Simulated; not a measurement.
The parent structure is MoS2 (space group R3m, No. 160; a = 3.175 Å, c = 18.586 Å (hexagonal axes); layered, stacked along the Cartesian z axis).

Method: DFT with r2SCAN+rVV10, PAW potentials and a 500 eV plane-wave cutoff, scalar-relativistic without spin-orbit coupling, earlier PAW set.

For the base:

* **Gap character**: indirect, T → k = (0.143, 0.476, -0.190) in the run's primitive reciprocal basis
* **Gap between the host's bands**: 1.02 eV

Perturbation: electron doping at 2.0×10^21 cm⁻³ (0.108 per cell), with a uniform compensating background at fixed cell and a 300 K Fermi–Dirac width.

Question: How does this affect the Fermi level from band edge, gap character and gap between the host's bands?

Answer: The Fermi level relative to the doped band's edge (positive inside the band; to 0.05 eV) amounts to +0.15 eV; the gap character goes from indirect, T → k = (0.143, 0.476, -0.190) in the run's primitive reciprocal basis to indirect, T → Γ–S₀ (56 % along); the gap between the host's bands stays 1.02 eV.

Carriers are added with a uniform compensating background; total energy and stress of such cells depend on the potential's zero and are not compared; many-body gap narrowing is missing at this level. Whether these cells are dynamically stable was not tested.
